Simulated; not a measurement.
# Response to strain in NaI

Base system: NaI in the rock salt structure (space group Fm-3m, No. 225; a = 6.402 Å). Axes: x, y, z lie along the cube axes.

Strains are applied to the cell and any free atomic positions relax; under biaxial strain the out-of-plane vector relaxes too.

All numbers come from DFT with PBEsol, PAW potentials and a 420 eV plane-wave cutoff, without spin-orbit coupling.

Candidates:
(a) biaxial strain +1.25 %, plane normal [111], relaxed out of plane
(b) biaxial strain −2.50 %, plane normal [111], relaxed out of plane
(c) biaxial strain +2.08 %, plane normal [111], relaxed out of plane
(d) biaxial strain −1.25 %, plane normal [111], relaxed out of plane
(e) biaxial strain +0.83 %, plane normal [111], relaxed out of plane

Q: Order them by out-of-plane strain, lowest first.

A: (c) biaxial strain +2.08 %, plane normal [111], relaxed out of plane (-1.98 %), (a) biaxial strain +1.25 %, plane normal [111], relaxed out of plane (-1.17 %), (e) biaxial strain +0.83 %, plane normal [111], relaxed out of plane (-0.77 %), (d) biaxial strain −1.25 %, plane normal [111], relaxed out of plane (+1.23 %), (b) biaxial strain −2.50 %, plane normal [111], relaxed out of plane (+2.42 %)

No phonon test of stability was made.
